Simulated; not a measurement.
```xyz
5
Lattice="4.1575 0.0000 0.0000 0.0000 4.1575 0.0000 0.0000 0.0000 4.1575" Properties=species:S:1:pos:R:3 pbc="T T T"
Ba     2.0788     2.0788     2.0788
Hf     0.0000     0.0000     0.0000
O      0.0000     2.0788     0.0000
O      2.0788     0.0000     0.0000
O      0.0000     0.0000     2.0788
```

A single point on SrHfO3 with a change (Sr → Ba), its geometry relaxed with PBEsol.

Level of theory: Kohn–Sham DFT with the PBEsol functional, run with PAW and 420 eV plane waves, spin-orbit coupling included. Settings: 8×8×8 k-points, 0.05 eV Fermi–Dirac smearing.

Task: Predict the hole mass, band gap, pressure and electron mass.

Result: Hole mass (degenerate bands, along [100]): 0.86, 2.3 mₑ (at R)
Band gap: 3.50 eV
Pressure: -1.7 kbar
Electron mass (degenerate bands, along [100]): 0.33, 0.76 mₑ (at Γ)

Single points use the geometry relaxed with PBEsol. Masses are band curvatures over ±0.01 Å⁻¹ around the edge. No phonon test of stability was made. The cell was made from SrHfO3 by this change: Sr → Ba. Many cubic perovskites are stable only at high temperature; tilts and polar distortions were not tested.
